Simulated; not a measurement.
The reference is PbSe in the rock salt structure (space group Fm-3m, No. 225).

```xyz
2
Lattice="0.0000 3.0889 3.0889 3.0889 0.0000 3.0889 3.0889 3.0889 0.0000" Properties=species:S:1:pos:R:3 pbc="T T T"
Se     0.0000     0.0000     0.0000
Pb     3.0889     3.0889     3.0889
```

Cartesian axes are those of the cell as printed.

Level of theory: r2SCAN, PAW, 500 eV (spin-orbit coupling left out), earlier PAW set.

Strains are applied to the cell and any free atomic positions relax; under biaxial strain the out-of-plane vector relaxes too.

One change was made to it. Results:

```json
[
 {"quantity": "pressure", "base": "-0.01 GPa", "after": "9.67 GPa"},
 {"quantity": "energy relative to the base (free energy F)", "base": "0 meV/atom", "after": "+102 meV/atom"},
 {"quantity": "band gap", "base": "0.67 eV", "after": "0.12 eV"}
]
```

Question: Name the change that was made.
A. tensor shear ε_yz = +0.95 %
B. biaxial strain −3.89 %, plane normal [111], relaxed out of plane
C. isotropic strain −4.54 %
D. isotropic strain +0.29 %

Answer: C, isotropic strain −4.54 %. For comparison, the band gap in the other runs: biaxial strain −3.89 %, plane normal [111], relaxed out of plane gives zero; isotropic strain +0.29 % gives 0.70 eV; tensor shear ε_yz = +0.95 % gives 0.58 eV.

The mesh was chosen for an insulator and is coarse for the gapless case. Spin-orbit coupling, missing from the scalar runs, can matter with Pb. Stability against distortions was not tested. All final runs are without spin polarisation. The zero or small gap of PbSe under isotropic strain −4.54 % and PbSe under biaxial strain −3.89 %, plane normal [111], relaxed out of plane can change with the level of theory.
